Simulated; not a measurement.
System: 1T (CdI2-type) MgBr2. Method: LDA (plane waves, PAW).

Problem. Estimate the interlayer binding energy, layer repeat distance and gap between the layers that the calculation returns.

Solution. 
- interlayer binding energy = 6.9 meV/Å²
- layer repeat distance = 6.110 Å
- gap between the layers = 3.125 Å

Computed values are for the static lattice.

It cost roughly 70 core-seconds of CPU time.

The program is a code for electronic structure.
